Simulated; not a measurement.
**(AlN)2/(ZnO)8 wurtzite (10-10) superlattice on ZnO**

A (10-10) superlattice of 2 layers of AlN and 8 of ZnO (both in the wurtzite type), in-plane lattice that of ZnO; the cell holds Al4N4Zn16O16.

Method: PBE (plane waves to 420 eV, PAW). No spin–orbit coupling; PBE gaps are too small against experiment. Its k-point mesh 7×5×1, Fermi–Dirac width 0.01 eV.

The period is 27.95 Å. The in-plane lattice vector is 3.279 Å, the strain of bulk AlN held on this lattice, in plane and along the normal is +4.77 and +5.49 %, then -2.71 % and the PBE gap of the superlattice over the mesh and listed points off it comes out as 0.95 eV.

```xyz
40
Lattice="3.2795 0.0000 0.0000 0.0000 5.2938 0.0000 0.0000 0.0000 27.9477" Properties=species:S:1:pos:R:3 pbc="T T T"
Al     0.0000    -0.0885     0.0044
N      0.0000     1.8420     0.1027
Al     1.6397     2.5224     0.8642
N      1.6397     4.5068     0.7778
Al     1.6397    -0.1245     2.6047
N      1.6397     1.8599     2.6911
Al     0.0000     2.5584     3.4645
N      0.0000     4.4889     3.3662
Zn     0.0000    -0.0767     5.2230
O      0.0000     2.0289     5.2282
Zn     1.6397     2.6683     6.2317
O      1.6397     4.6765     6.2657
Zn     1.6397     0.0253     8.1392
O      1.6397     2.0367     8.1130
Zn     0.0000     2.6794     9.0729
O      0.0000     4.6838     9.0913
Zn     0.0000     0.0310    10.9804
O      0.0000     2.0388    10.9656
Zn     1.6397     2.6787    11.9166
O      1.6397     4.6850    11.9265
Zn     1.6397     0.0320    13.8187
O      1.6397     2.0389    13.8104
Zn     0.0000     2.6789    14.7583
O      0.0000     4.6856    14.7651
Zn     0.0000     0.0320    16.6584
O      0.0000     2.0387    16.6516
Zn     1.6397     2.6789    17.5980
O      1.6397     4.6858    17.6062
Zn     1.6397     0.0318    19.5001
O      1.6397     2.0381    19.4902
Zn     0.0000     2.6779    20.4363
O      0.0000     4.6857    20.4511
Zn     0.0000     0.0325    22.3437
O      0.0000     2.0369    22.3253
Zn     1.6397     2.6722    23.2775
O      1.6397     4.6836    23.3036
Zn     1.6397     0.0214    25.1849
O      1.6397     2.0296    25.1510
Zn     0.0000     2.5702    26.1936
O      0.0000     4.6758    26.1885
```
